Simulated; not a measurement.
The reference is Co5Ge7 (space group I4mm, No. 107; a = 7.6394 Å, c = 5.8041 Å; run without spin polarisation; a known compound of the Co–Ge system). Axes: x, y, z lie along a, b, c of the conventional cell.

All numbers come from PBE, PAW, 420 eV (spin-orbit coupling left out).

Strains are applied to the cell and any free atomic positions relax; under biaxial strain the out-of-plane vector relaxes too.

One change was made to it. Results:

The pressure (mean of the normal stresses, compression positive) goes from zero to 0.6 GPa; the energy rises by 2.7 meV/atom.

Question: Which of these changes matches the shifts?
A. strain tensor (xx, yy, zz, yz, xz, xy) = (+1.00, −0.38, −1.05, +0.76, −0.32, −0.34) %
B. uniaxial strain ε_zz = −1.57 %
C. biaxial strain +0.78 %, plane normal [001], relaxed out of plane

Answer: A, strain tensor (xx, yy, zz, yz, xz, xy) = (+1.00, −0.38, −1.05, +0.76, −0.32, −0.34) %. For comparison, the pressure in the other runs: uniaxial strain ε_zz = −1.57 % gives 2.2 GPa; biaxial strain +0.78 %, plane normal [001], relaxed out of plane gives -1.5 GPa.

A biaxial case was relaxed in a doubled cell and then solved in the primitive one. Without a gap, meshes like the base's 8×8×8 leave anisotropic stresses uncertain by several tenths of a GPa, and small strain energies with them. Stability against distortions was not tested. Starting moments died away, wholly or in part, for the base; another magnetic solution may exist. The final runs are not spin-polarised. An odd electron count without spin: Co5Ge7.
